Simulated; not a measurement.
A calculation on GaSe (P-6m2, No. 187) returned lattice constant a 3.815 Å, lattice parameter c 18.146 Å, cohesive energy 3.22 eV/atom.

Which level of theory produced these numbers?
A. PBEsol
B. r²SCAN+rVV10
C. r²SCAN
D. PBE

D, PBE

The others give: PBEsol 3.747 Å, 16.337 Å, 3.59 eV/atom; r²SCAN 3.772 Å, 16.670 Å, 3.38 eV/atom; r²SCAN+rVV10 3.755 Å, 16.064 Å, 3.54 eV/atom.

Unless a cell is named, each level is at its own relaxed cell (PBE 28.59, PBEsol 24.83, r²SCAN 25.68, r²SCAN+rVV10 24.53 Å³/atom).

Caveats: for a layered or molecular solid the relaxed cell lies over 5 % above the published volume, where the minimum can be shallow (r²SCAN, PBE); the cell comes from a level without a dispersion term, which matters for the spacing of layers, chains or molecules (PBEsol, r²SCAN, PBE). The program's density-functional and Hartree–Fock values are scalar-relativistic unless marked +SOC, with PAW data made under PBE.
